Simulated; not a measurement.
Functionals compared on the (21-31) surface of hexagonal (lonsdaleite) Si in its 1x1 cell, outermost plane spacing 0.21 Å in the ideal cut (in the relaxation 2 Si–Si bonds formed), in the program (plane waves, PAW). The structure was relaxed with PBE; the other rows are single points on it, each with its references at the same level. Cutoff 420 eV (500 eV for r2SCAN).

Model: 40-atom slab, 11.8 Å thick at the start, 4x3x1 mesh, Fermi-Dirac 0.025 eV, dipole correction, all atoms relaxed; symmetry of the start imposed; no spin (no spin-polarised run to compare, though such a face may carry moments), no spin-orbit, no U. Its gap by band count is narrow, 0.07 eV on this mesh, and the smearing reaches across it. These notes are the PBE run's.

```tsv
functional	surface energy (J/m²)	rough cost of the single point
PBE	1.37	–
LDA	1.52	roughly 80 core-seconds
PBEsol	1.45	roughly 80 core-seconds
RPBE	1.29	about 100 core-seconds (a rough figure)
r2SCAN	1.56	roughly 3.0 core-minutes
```

The program is a first-principles code.
